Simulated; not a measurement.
Take AlNi in the CsCl type structure (space group Pm-3m, No. 221; a = 2.894 Å; relaxed with 0.1 eV smearing) as the base. Axes: x, y, z lie along the cube axes.

All numbers come from an electronic-structure code, PBE, PAW, cutoff 420 eV, no SOC.

One change was made to it. Results:

```tsv
quantity	base	after
energy relative to the base (free energy F)	0 meV/atom	+17 meV/atom
space group	Pm-3m (No. 221)	R-3m (No. 166)
out-of-plane strain	–	-1.18 %
```

Question: What was done to the base?
A) biaxial strain −4.18 %, plane normal [111]
B) biaxial strain +2.60 %, plane normal [111]
C) uniaxial strain ε_xx = +0.13 %

Answer: B, biaxial strain +2.60 %, plane normal [111]. For comparison, the out-of-plane strain in the other runs: biaxial strain −4.18 %, plane normal [111] gives +2.76 %.

Each relaxation kept the symmetry of its starting cell; stability was not tested. An earlier relaxation of the unstrained cell started with a moment on Ni, which vanished; the runs compared here are without spin polarisation.
